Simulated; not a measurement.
Formation energies of neutral defects against the elements (graphite for carbon, diatomic gases, S8), in fcc Ir (eV), each at one geometry relaxed with PBE and evaluated with PBE, r2SCAN. Cell and caveats: 32-site cell; 6×6×6 shifted k-points; no spin–orbit coupling; finite-size errors of tenths of an eV; the relaxation kept the symmetry of the starting site.

```
defect             x: PBE (eV)  y: r2SCAN (eV)
-----------------  -----------  --------------
Rh on the Ir site        -0.10           -0.09
Pt on the Ir site         0.20            0.16
Ir vacancy                1.58            1.81
B on the Ir site          2.74            3.00
Cl on the Ir site         4.37            4.43
S on the Ir site          2.79               ?
```

**Question.** Fit a straight line to the 5 complete rows and predict the last.

**Answer.** Means: x = 1.758, y = 1.862; Sxx = 13.698, Sxy = 14.113. Slope 14.113 / 13.698 = 1.03, intercept 1.862 − 1.03 × 1.758 = 0.05 eV; the rows scatter by 0.14 eV about the line, and R² = 1.00. Prediction: 0.05 + 1.03 × 2.79 = 2.92 eV. The calculation gave 2.97 eV, 0.05 eV above the line, within its scatter.
